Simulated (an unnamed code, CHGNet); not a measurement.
## LiAlO2 (R-3m, No. 166; start mp-8001; the layered α phase): properties by level of theory

```tsv
level (code)	equilibrium lattice constant a (Å)	lattice parameter c (Å)
CHGNet 0.3.0 (CHGNet)	2.831	14.367
PBE-D4 (unnamed code)	[?]	14.160
r²SCAN (unnamed code)	2.797	14.162
```

Task: Complete the blanks.

Result: 
- PBE-D4 (unnamed code), equilibrium lattice constant a (Å): 2.807

Caveats: the relaxation could not lower the start's symmetry, so the cell can be a saddle point above a distorted one (CHGNet 0.3.0, PBE-D4, r²SCAN). The unnamed code's density-functional and Hartree–Fock values are scalar-relativistic unless marked +SOC, with PAW data made under PBE.
